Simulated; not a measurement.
# NaF, thickness series

Take NaF in the rock salt structure (space group Fm-3m, No. 225; a = 4.7016 Å) as the base. Axes: x, y, z lie along the cube axes.

Free-standing slabs (2 atom(s) a layer) normal to the z axis with 15 Å of vacuum; in-plane cell held at bulk.

Calculations: PBE (plane waves to 420 eV, PAW, no spin-orbit coupling).

Notes on the quantities. layer's space group: with vacuum.

```json
[
 {"case": "base", "band gap": "6.09 eV", "gap character": "–", "thickness between the outermost nuclei": "–", "layer's space group": "–"},
 {"case": "1 layer", "band gap": "5.15 eV", "gap character": "indirect, M → Γ", "thickness between the outermost nuclei": "–", "layer's space group": "P4/mmm (No. 123)"},
 {"case": "2 layers", "band gap": "5.49 eV", "gap character": "direct at Γ", "thickness between the outermost nuclei": "2.37 Å", "layer's space group": "P4/nmm (No. 129)"},
 {"case": "3 layers", "band gap": "[?]", "gap character": "direct at Γ", "thickness between the outermost nuclei": "4.72 Å", "layer's space group": "P4/mmm (No. 123)"},
 {"case": "4 layers", "band gap": "5.62 eV", "gap character": "direct at Γ", "thickness between the outermost nuclei": "7.07 Å", "layer's space group": "P4/nmm (No. 129)"},
 {"case": "5 layers", "band gap": "5.65 eV", "gap character": "direct at Γ", "thickness between the outermost nuclei": "9.42 Å", "layer's space group": "P4/mmm (No. 123)"},
 {"case": "6 layers", "band gap": "[?]", "gap character": "direct at Γ", "thickness between the outermost nuclei": "11.77 Å", "layer's space group": "P4/nmm (No. 129)"},
 {"case": "7 layers", "band gap": "[?]", "gap character": "direct at Γ", "thickness between the outermost nuclei": "14.12 Å", "layer's space group": "P4/mmm (No. 123)"}
]
```

**Question.** Some entries are withheld; estimate them.

**Answer.** 
- 3 layers, band gap: 5.57 eV
- 6 layers, band gap: 5.67 eV
- 7 layers, band gap: 5.68 eV

Stability against distortions was not tested. k-point labels follow each cell's own Brillouin zone.

The program is a first-principles code.
